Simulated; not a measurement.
zinc-blende ZnS: the defect Al on the Zn site (broken-bond start)

Computed with PBE, PAW (plane waves to 420 eV). A supercell of 64 sites (2×2×2 repeats of a cell of 8 atoms) was used; the energies come from a 2×2×2 shifted sampling of its zone. Sites at the start: the Zn site; started 0.95 Å off site, one bond broken. Finite-size correction: monopole term and site-potential alignment. Dielectric constants: PBE linear response of the host. Host gap at this level: 2.01 eV. These values are not converged in cell size to better than tenths of an eV. Levels are measured in PBE's own, too narrow, gap. Spin–orbit coupling is left out. Each state is the lowest found from its start.

Charges with a result: +1, 0, −1. Others weren't obtained, and one of them could lie lower, also by skipping a charge.

```
charge         moment (μB)  largest move off a lattice site (Å)  image correction with alignment (eV)
------  ------------------  -----------------------------------  ------------------------------------
+1      not spin-polarised                                 0.06                                  0.16
0*                quenched                                 0.06                                     –
−1*     not spin-polarised                                 1.24                                     –
```

* At charges 0 and −1 electrons lie at energies of the conduction band, and this cell gives these states no level. At charge 0 the atoms stay near their lattice sites, as for a shallow donor. At charge −1 the large move, which neither other charge keeps, suggests that the added electrons are at least partly held at the distorted defect (a DX-like state). Whether that state is bound isn't settled here.

Starting moments that weren't kept: charge 0 began with 1 μB and ended with 0.0.

No other site or start that was run ended lower by more than 0.1 eV.

Flagged in the runs: a strain field that reaches the edge of the cell.
